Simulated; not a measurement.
Abridged output:

```
Pseudopotential: Y, paw, valence charge 11
Crystal: 1 atoms, lattice volume = 33.618 Å³
Basis set: ecut = 500 eV, 887 PW (Γ), exchange–correlation on 108×108×108 points (64 copies of the dense FFT grid, shifted against one another)
Bands: 10, of which v1, the nominal top of the filled ones, is band 6 counted from 1 (5 counted from 0)
Symmetry: 48 space group operations
k-points: 145 of 4096
Functional: x = r2scan, c = r2scan; τ floored in thin density (d = 2e-4 eV/Å³)
SCF iter   1: F=—  HF=-3859.589779 eV  |F-HF|=—  |Δ(HF+E_count)|=         —  Δρ=5.71e-3  dr2=1.03e-2  dr2_τ=1.89e-3  ethr=1.77e-3  ⟨swp⟩=5.7  Hψ=8608  notcnv=0
SCF iter   2: F=—  HF=-3859.616179 eV  |F-HF|=—  |Δ(HF+E_count)|=   2.64e-2  Δρ=4.07e-3  dr2=5.62e-3  dr2_τ=1.28e-4  ethr=9.38e-5  ⟨swp⟩=2.4  Hψ=3627  notcnv=0  defer=12
SCF 1 converged in 8 iterations: F = -3859.616826 eV  dr2 = 2.93e-11
SCF converged after 8 iterations
Free energy (F): -3859.616826 eV
Internal energy: -3859.597338 eV  (E = F + TS)
E sigma→0 (E₀):  -3859.607082 eV
Entropy (-TS):   -0.019488 eV (-19.488 meV/atom)
Fermi energy:    9.267121 eV
--- Forces (eV/Å), atoms counted from 1 ---
  atom   1  Y      0.00000000     0.00000000     0.00000000
--- Stress (GPa, compression-positive) ---
       -0.001196       0.000000       0.000000
        0.000000      -0.001196      -0.000000
        0.000000       0.000000      -0.001196
  P = ⅓ Tr σ = -0.0012 GPa (-0.012 kbar)
```

Question: What was computed, and what are the main results?

Answer: Body-centred cubic Y, 1 atom in the cell, with DFT with r2SCAN, PAW potentials and a 500 eV plane-wave cutoff, without spin-orbit coupling. The last SCF converged to F = -3859.616826 eV, or -3859.6168 eV per atom, at a pressure of 0.00 GPa. The total energy compares only with runs of the same code, potentials and settings.

Whether these cells are dynamically stable was not tested. The final runs are not spin-polarised. The cell was made from Nb by this change: Nb → Y; yttrium takes this body-centred cubic structure only at high temperature, and is hexagonal close-packed at room temperature. Y has a high density of states at the Fermi level and may be magnetic at this level.
